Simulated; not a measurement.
PbI2 (P-3m1), r2SCAN+D4 with spin-orbit coupling, rigid bands: N_v = 2.66e19 cm⁻³ at 300 K and a hole conductivity mass of 1.06 mₑ along z (a = (4.59, 0.00, 0.00) Å; b = (-2.30, 3.98, 0.00) Å; c = (0.00, 0.00, 7.13) Å).

### Question
For 1e17 holes per cm³ at 300 K, place the Fermi level, estimate the Seebeck coefficient of a parabolic band with constant τ, and give mobility and conductivity for τ = 20 fs.

### Answer
The level lies k_BT ln(N_v/p) = 0.144 eV above the valence-band maximum. S ≈ +(k_B/e)[ln(N_v/p) + 5/2] = 697 μV/K, against 750 μV/K from the full bands (mean over directions). μ = eτ/m = 33.2 cm²/(V·s) and σ = peμ = 0.532 S/cm. τ is assumed, not computed.

Band transport and this doping are assumed; polarons and phonon drag are left out. Geometry: cell and atoms relaxed with r2SCAN+D4.
